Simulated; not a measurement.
Starting geometry of a relaxation of a model of amorphous Si₂₄O₄₈Mo, as a machine-learned potential (CHGNet) left it. It is a model cell: composition and starting density were chosen by hand, and all elements were melted together. Formal charges leave 6 electrons over.

```yaml
crystal:
  lattice:
    - [10.33714, 0.00000, 0.00000]
    - [0.00000, 10.33714, 0.00000]
    - [0.00000, 0.00000, 10.33714]
  atoms:
    - { symbol: Si, position: [0.68123, 0.63673, 0.88582] }
    - { symbol: Si, position: [0.65559, 0.03026, 0.37380] }
    - { symbol: Si, position: [0.31749, 0.75137, 0.49884] }
    - { symbol: Si, position: [0.19588, 0.50728, 0.40986] }
    - { symbol: Si, position: [0.93403, 0.00400, 0.77971] }
    - { symbol: Si, position: [0.27590, 0.33892, 0.92786] }
    - { symbol: Si, position: [0.04242, 0.69492, 0.22750] }
    - { symbol: Si, position: [0.53157, 0.42447, 0.02420] }
    - { symbol: Si, position: [0.28951, 0.26053, 0.51348] }
    - { symbol: Si, position: [0.14792, 0.96179, 0.19626] }
    - { symbol: Si, position: [0.50430, 0.17515, 0.89262] }
    - { symbol: Si, position: [0.88841, 0.05585, 0.19537] }
    - { symbol: Si, position: [0.13855, 0.40934, 0.68604] }
    - { symbol: Si, position: [0.06373, 0.14297, 0.99303] }
    - { symbol: Si, position: [0.02459, 0.78922, 0.59759] }
    - { symbol: Si, position: [0.56483, 0.67412, 0.63669] }
    - { symbol: Si, position: [0.37099, 0.02922, 0.36552] }
    - { symbol: Si, position: [0.80363, 0.64798, 0.47134] }
    - { symbol: Si, position: [0.56490, 0.38179, 0.56233] }
    - { symbol: Si, position: [0.51623, 0.79601, 0.27958] }
    - { symbol: Si, position: [0.68100, 0.13289, 0.65992] }
    - { symbol: Si, position: [0.87801, 0.81180, 0.01968] }
    - { symbol: Si, position: [0.62794, 0.51763, 0.29736] }
    - { symbol: Si, position: [0.90796, 0.54684, 0.71421] }
    - { symbol: O, position: [0.15156, 0.27351, 0.00267] }
    - { symbol: O, position: [0.46267, 0.82961, 0.14120] }
    - { symbol: O, position: [0.02047, 0.01693, 0.27626] }
    - { symbol: O, position: [0.31000, 0.61869, 0.41682] }
    - { symbol: O, position: [0.35649, 0.22164, 0.85964] }
    - { symbol: O, position: [0.58834, 0.30506, 0.93729] }
    - { symbol: O, position: [0.51242, 0.09058, 0.33794] }
    - { symbol: O, position: [0.23207, 0.43905, 0.81120] }
    - { symbol: O, position: [0.93078, 0.15997, 0.08229] }
    - { symbol: O, position: [0.28007, 0.03271, 0.24114] }
    - { symbol: O, position: [0.59316, 0.41585, 0.41153] }
    - { symbol: O, position: [0.73666, 0.73462, 0.99963] }
    - { symbol: O, position: [0.99750, 0.67969, 0.70979] }
    - { symbol: O, position: [0.64181, 0.87805, 0.33002] }
    - { symbol: O, position: [0.15933, 0.80532, 0.22027] }
    - { symbol: O, position: [0.42766, 0.30659, 0.57185] }
    - { symbol: O, position: [0.77316, 0.58096, 0.32961] }
    - { symbol: O, position: [0.56056, 0.10898, 0.75879] }
    - { symbol: O, position: [0.99120, 0.41687, 0.74132] }
    - { symbol: O, position: [0.67840, 0.28650, 0.61800] }
    - { symbol: O, position: [0.90567, 0.88641, 0.88386] }
    - { symbol: O, position: [0.42438, 0.74320, 0.61321] }
    - { symbol: O, position: [0.17605, 0.79794, 0.54647] }
    - { symbol: O, position: [0.29937, 0.10535, 0.48131] }
    - { symbol: O, position: [0.92386, 0.75418, 0.47634] }
    - { symbol: O, position: [0.61829, 0.73088, 0.77486] }
    - { symbol: O, position: [0.60794, 0.43856, 0.16269] }
    - { symbol: O, position: [0.50591, 0.07602, 0.01101] }
    - { symbol: O, position: [0.83901, 0.53205, 0.57284] }
    - { symbol: O, position: [0.67074, 0.71537, 0.52752] }
    - { symbol: O, position: [0.13199, 0.00855, 0.04649] }
    - { symbol: O, position: [0.99443, 0.93348, 0.65212] }
    - { symbol: O, position: [0.80119, 0.55401, 0.82994] }
    - { symbol: O, position: [0.77205, 0.10082, 0.29279] }
    - { symbol: O, position: [0.55259, 0.51697, 0.64522] }
    - { symbol: O, position: [0.83713, 0.92166, 0.12558] }
    - { symbol: O, position: [0.98033, 0.70395, 0.07579] }
    - { symbol: O, position: [0.03272, 0.10934, 0.84230] }
    - { symbol: O, position: [0.80953, 0.08913, 0.73784] }
    - { symbol: O, position: [0.10279, 0.55579, 0.28869] }
    - { symbol: O, position: [0.25279, 0.35893, 0.39109] }
    - { symbol: O, position: [0.53158, 0.64293, 0.30211] }
    - { symbol: O, position: [0.67544, 0.04330, 0.52898] }
    - { symbol: O, position: [0.37277, 0.41191, 0.03234] }
    - { symbol: O, position: [0.39243, 0.86176, 0.39324] }
    - { symbol: O, position: [0.13885, 0.51018, 0.55987] }
    - { symbol: O, position: [0.56250, 0.55817, 0.94634] }
    - { symbol: O, position: [0.17717, 0.26952, 0.62381] }
    - { symbol: Mo, position: [0.58263, 0.89840, 0.99517] }
```

The numbers are results of PBE, scalar-relativistic without spin-orbit coupling (plane waves to 420 eV, PAW), not measurements. Sampling: the zone centre alone; Fermi-Dirac width 0.02 eV; no spin polarisation. The cell may change its shape at fixed volume.

Neighbours within Si-Si 2.60 Å, Si-O 2.00 Å, Si-Mo 2.74 Å, O-O 1.58 Å, O-Mo 2.42 Å, Mo-Mo 3.04 Å count as bonded. Two cations that share two anions don't count as bonded, nor two that share one unless they lie closer than Si-Si 2.38 Å, Si-Mo 2.66 Å, Mo-Mo 2.95 Å.

Problem. What does the relaxation do?

Solution. The energy falls by 39 meV/atom in 25 steps, and the largest force component goes from 1.80 to 0.017 eV/Å. The calculation finished and met its thresholds. Stress components of up to 0.2 GPa stay. Mean coordination at one set of cut-offs (metal atoms count anions alone where O, N, F or Cl are present): Si 3.96 to 3.96, O 2.04 to 2.04, Mo 3.00 to 4.00. A later run seeded with moments kept them and lay lower, so this end isn't the lowest state found.

Problem. How do the atoms move (Å, apart from the cell's own change and a common shift)?

Solution. 
| atom | dx | dy | dz |
|---|---|---|---|
| O52 | 0.79 | -0.64 | -0.48 |
| Si20 | 0.44 | -0.08 | -0.87 |
| Mo73 | -0.49 | -0.67 | -0.18 |
| O29 | 0.23 | -0.43 | 0.29 |
| O26 | -0.42 | 0.10 | -0.29 |
| O66 | 0.00 | -0.01 | -0.52 |
| O35 | -0.45 | 0.24 | 0.04 |
| O71 | 0.38 | -0.31 | 0.13 |
| O30 | 0.21 | -0.37 | 0.22 |
| Si11 | 0.30 | -0.31 | -0.06 |
| O32 | 0.27 | -0.33 | 0.03 |
| Si8 | 0.27 | -0.30 | 0.13 |
| Si6 | 0.24 | -0.31 | 0.07 |
| Si7 | -0.35 | 0.06 | 0.11 |
| O63 | 0.09 | 0.13 | -0.33 |
| O68 | 0.28 | -0.24 | 0.01 |
| O51 | 0.17 | -0.26 | 0.18 |
| O50 | -0.21 | -0.11 | 0.25 |
| O69 | -0.17 | 0.19 | 0.22 |
| O39 | -0.23 | 0.05 | 0.23 |
| O41 | -0.19 | 0.01 | 0.26 |
| O49 | -0.16 | 0.17 | 0.22 |
| O44 | -0.07 | 0.05 | -0.28 |
| O45 | -0.17 | 0.18 | -0.14 |
| O61 | 0.04 | 0.22 | -0.17 |
| O43 | 0.21 | 0.10 | 0.15 |
| O55 | -0.25 | -0.05 | 0.08 |
| O38 | -0.10 | 0.00 | -0.24 |
| Si21 | 0.01 | 0.04 | -0.26 |
| O56 | 0.19 | 0.15 | 0.08 |
| O70 | 0.21 | 0.02 | 0.14 |
| O25 | 0.20 | -0.13 | 0.07 |
| Si2 | -0.12 | 0.02 | -0.22 |
| O54 | -0.05 | 0.04 | 0.24 |
| O42 | 0.09 | 0.07 | -0.21 |
| O33 | 0.01 | 0.23 | 0.06 |
| O62 | -0.11 | 0.20 | 0.07 |
| O40 | -0.13 | 0.09 | 0.17 |
| O64 | -0.12 | 0.07 | 0.18 |
| O67 | -0.09 | -0.01 | -0.20 |
| O60 | -0.01 | 0.18 | -0.12 |
| Si24 | 0.18 | 0.08 | 0.09 |
| O31 | -0.11 | 0.02 | -0.18 |
| Si10 | -0.18 | 0.03 | 0.12 |
| Si22 | 0.01 | 0.19 | -0.09 |
| Si18 | -0.07 | 0.08 | 0.18 |
| O27 | -0.11 | 0.16 | 0.07 |
| O58 | -0.13 | 0.08 | -0.14 |
| Si1 | 0.16 | -0.09 | 0.08 |
| O37 | 0.13 | 0.11 | 0.11 |
| O57 | 0.17 | 0.07 | 0.04 |
| O36 | 0.00 | 0.15 | -0.10 |
| Si5 | 0.01 | 0.16 | -0.08 |
| O34 | -0.16 | 0.08 | 0.00 |
| Si19 | -0.16 | 0.07 | 0.01 |
| O53 | 0.09 | 0.06 | 0.13 |
| Si16 | -0.11 | 0.00 | 0.12 |
| Si13 | 0.13 | -0.06 | 0.07 |
| Si12 | -0.06 | 0.14 | -0.03 |
| O59 | 0.02 | -0.02 | 0.14 |
| Si15 | 0.03 | 0.12 | 0.07 |
| O46 | -0.08 | -0.01 | 0.10 |
| Si3 | -0.04 | 0.11 | 0.00 |
| Si4 | 0.00 | 0.09 | 0.07 |
| Si14 | -0.05 | 0.05 | 0.08 |
| O72 | -0.09 | -0.06 | -0.02 |
| O48 | 0.04 | 0.09 | -0.03 |
| Si23 | -0.10 | 0.00 | 0.02 |
| O65 | -0.06 | 0.06 | 0.04 |
| O28 | 0.04 | 0.07 | 0.04 |
| Si9 | -0.07 | 0.04 | 0.03 |
| Si17 | -0.08 | 0.02 | -0.02 |
| O47 | -0.06 | 0.00 | 0.00 |
